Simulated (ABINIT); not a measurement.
**Short convergence ladders for Rh (Fm-3m, 1 atom in the cell)**

```
CELL_PARAMETERS angstrom
      0.00000     1.90950     1.90950
      1.90950     0.00000     1.90950
      1.90950     1.90950     0.00000
ATOMIC_POSITIONS crystal
  Rh 0.00000 0.00000 0.00000
```

Base method: PBE, norm-conserving pseudopotentials (PseudoDojo nc-sr-05 PBE standard) (plane waves; ABINIT).

Base settings: pseudos = [Rh.upf]; ecut = 44 Ha; ixc = 11; occopt = 3; tsmear = 0.00367493 Ha; ngkpt = 9 9 9; nshiftk = 1; shiftk = 0 0 0; potentials = PseudoDojo nc-sr-05 PBE standard; nband = 14.

The count of work is k-points × plane waves × bands × iterations; it is no time. Core times come from one kind of shared machine, to one figure; runs under 30 s give none.

**The k-point mesh at a smearing width of 0.02 eV**

In this ladder: tsmear = 0.00073499 Ha.

Only quantities that move along the ladder and can be compared are tabulated.

| ngkpt | free energy less the last step's (meV/atom) | pressure (GPa) | count of work / last | core time / last (rough) |
|---|---|---|---|---|
| 5 5 5 | 146.17 | 4.91 | 0.015 | – |
| 6 6 6 | 81.49 | 3.88 | 0.027 | – |
| 8 8 8 | 30.80 | 3.21 | 0.043 | – |
| 9 9 9 | 7.73 | 2.50 | 0.051 | – |
| 11 11 11 | 9.89 | 2.83 | 0.082 | – |
| 13 13 13 | -1.48 | 2.50 | 0.12 | – |
| 16 16 16 | 0.55 | 2.52 | 0.21 | 0.2 |
| 24 24 24 | -1.00 | 2.40 | 0.61 | 1 |
| 29 29 29 | 0.00 | 2.45 | 1.0 | 1 |

Coarsest ngkpt that holds the pressure within 0.2 GPa of the last step, with all finer ones: 13 13 13, at 0.12 of the last step's count of work; the step before is off by 0.38 GPa.

Coarsest ngkpt that holds the free energy within 5 meV/atom of the last step, with all finer ones: 13 13 13, at 0.12 of the last step's count of work; the step before is off by 9.9 meV/atom.

**The width of Fermi-Dirac smearing**

In this ladder: ngkpt = 15 15 15.

Narrow widths need finer meshes than wide ones, so the last steps can hold mesh noise.

Only quantities that move along the ladder and can be compared are tabulated; pressure and forces are left out, as mesh noise rules them at narrow widths.

| tsmear | free energy less the last step's (meV/atom) |
|---|---|
| 0.0367493 Ha | -1907.52 |
| 0.0183747 Ha | -542.13 |
| 0.0110248 Ha | -200.35 |
| 0.00734986 Ha | -85.96 |
| 0.00367493 Ha | -16.75 |
| 0.00183747 Ha | 0.00 |

Widest tsmear that holds the free energy within 5 meV/atom: not settled: the last two steps still differ by 17 meV/atom, over half the tolerance, so the ladder does not show it.

**The number of bands**

The mesh stays at the base's, so the ladder's end is converged at best in this setting alone.

Only quantities that move along the ladder and can be compared are tabulated.

```tsv
nband	free energy less the last step's (meV/atom)	pressure (GPa)	count of work / last
9	170.28	5.77	1.6
10	0.00	2.98	0.28
11	0.00	2.98	0.27
12	0.00	2.98	0.33
13	0.00	2.98	0.32
15	0.00	2.98	0.37
19	0.00	2.98	0.46
41	0.00	2.98	1.0
```

Coarsest nband that holds the pressure within 0.1 GPa of the last step, with all finer ones: 10, at 0.28 of the last step's count of work; the step before is off by 2.8 GPa.

Coarsest nband that holds the free energy within 1 meV/atom of the last step, with all finer ones: 10, at 0.28 of the last step's count of work; the step before is off by 170 meV/atom.

On the base run: the starting cell has typed, rounded lattice constants, without a prior relaxation at this level. Its lattice was rescaled by up to half a per cent. Spin polarisation is off.

Left out of this page: 2 runs of the series outside the window shown, repeating another row's setting, or not comparable.
